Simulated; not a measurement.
Base system: NiAgO₂ (space group P6_3/mmc, No. 194; a = 2.902 Å, c = 12.174 Å; ferromagnetic; a cell from a computed database, its experimental status unchecked). Axes: x lies along a and z along c of the hexagonal cell.

Calculations: unnamed code, PBEsol, PAW, cutoff 420 eV, no SOC.

Base values:

The shortest interatomic distance is 1.932 Å. The magnetic state is ferromagnetic and the largest site moment comes out as 0.59 μB.

Modification: strain tensor (xx, yy, zz, yz, xz, xy) = (+0.80, −0.74, −1.65, +0.00, −0.43, −1.16) %, atoms relaxed at fixed cell.

**Question.** Estimate the effect on the largest internal atomic displacement.

**Answer.** The largest internal atomic displacement amounts to 0.015 Å.

**Question.** How does this affect the shortest interatomic distance?

**Answer.** The shortest interatomic distance falls by 0.023 Å (1.932 Å → 1.909 Å).

**Question.** Estimate the effect on the energy relative to the base.

**Answer.** The energy goes up by 4.5 meV/atom.

**Question.** Estimate the effect on the magnetic state.

**Answer.** The magnetic state goes from ferromagnetic to antiferromagnetic (moments cancel).

**Question.** Predict the new largest site moment.

**Answer.** The largest site moment grows by 0.06 μB to 0.65 μB.

The magnetic state is the one reached from the starting moments; the real material's order can differ, and small cells can't hold many antiferromagnetic ones. Without a gap, meshes like the base's 18×18×4 leave anisotropic stresses uncertain by several tenths of a GPa, and small strain energies with them. Stability against distortions was not tested. Starting moments died away, wholly or in part, for strain tensor (xx, yy, zz, yz, xz, xy) = (+0.80, −0.74, −1.65, +0.00, −0.43, −1.16) %; another magnetic solution may exist. No Hubbard U is applied, and correlation can decide whether such a compound is a metal.
